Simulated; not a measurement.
Start of a relaxation of (GaAs)7/(HgS)7 zinc blende (110) superlattice on HgS (HgS held in this type, which need not be the stable form):

```
CELL_PARAMETERS angstrom
      4.23747     0.00000     0.00000
      0.00000     5.98996     0.00000
      0.00000     0.00000    28.57156
ATOMIC_POSITIONS crystal
  Ga 0.00000 0.00000 0.00000
  As 0.50000 0.25000 0.00000
  Ga 0.50000 0.50000 0.06870
  As 0.00000 0.75000 0.06870
  Ga 0.00000 0.00000 0.13740
  As 0.50000 0.25000 0.13740
  Ga 0.50000 0.50000 0.20611
  As 0.00000 0.75000 0.20611
  Ga 0.00000 0.00000 0.27481
  As 0.50000 0.25000 0.27481
  Ga 0.50000 0.50000 0.34351
  As 0.00000 0.75000 0.34351
  Ga 0.00000 0.00000 0.41221
  As 0.50000 0.25000 0.41221
  Hg 0.50000 0.50000 0.48364
  S  0.00000 0.75000 0.48364
  Hg 0.00000 0.00000 0.55779
  S  0.50000 0.25000 0.55779
  Hg 0.50000 0.50000 0.63195
  S  0.00000 0.75000 0.63195
  Hg 0.00000 0.00000 0.70611
  S  0.50000 0.25000 0.70611
  Hg 0.50000 0.50000 0.78026
  S  0.00000 0.75000 0.78026
  Hg 0.00000 0.00000 0.85442
  S  0.50000 0.25000 0.85442
  Hg 0.50000 0.50000 0.92857
  S  0.00000 0.75000 0.92857
```

Level of theory: PBE (plane waves to 420 eV, PAW). Scalar-relativistic, without spin–orbit coupling. Its k-point mesh 7×5×1, Fermi–Dirac width 0.01 eV.

Held fixed: cell quantities a, b, angles; free forces relaxed under 0.02 eV/Å.

Q: What does it relax into, and how much energy is released?

A: The energy falls by 0.493 eV, and the end has space group Pmm2, which the start had and the run cannot lower.

```
CELL_PARAMETERS angstrom
      4.23747     0.00000     0.00000
      0.00000     5.98996     0.00000
      0.00000     0.00000    28.75904
ATOMIC_POSITIONS crystal
  Ga 0.00000 0.98082 0.99782
  As 0.50000 0.21484 0.00020
  Ga 0.50000 0.47324 0.06808
  As 0.00000 0.71629 0.06643
  Ga 0.00000 0.97327 0.13626
  As 0.50000 0.21700 0.13712
  Ga 0.50000 0.47322 0.20611
  As 0.00000 0.71734 0.20611
  Ga 0.00000 0.97327 0.27595
  As 0.50000 0.21700 0.27509
  Ga 0.50000 0.47324 0.34414
  As 0.00000 0.71629 0.34578
  Ga 0.00000 0.98082 0.41439
  As 0.50000 0.21484 0.41201
  Hg 0.50000 0.50073 0.47991
  S  0.00000 0.77713 0.48413
  Hg 0.00000 0.03830 0.55876
  S  0.50000 0.28515 0.55948
  Hg 0.50000 0.53514 0.63289
  S  0.00000 0.78451 0.63201
  Hg 0.00000 0.03321 0.70611
  S  0.50000 0.28337 0.70611
  Hg 0.50000 0.53514 0.77932
  S  0.00000 0.78451 0.78020
  Hg 0.00000 0.03830 0.85345
  S  0.50000 0.28515 0.85273
  Hg 0.50000 0.50073 0.93230
  S  0.00000 0.77713 0.92808
```
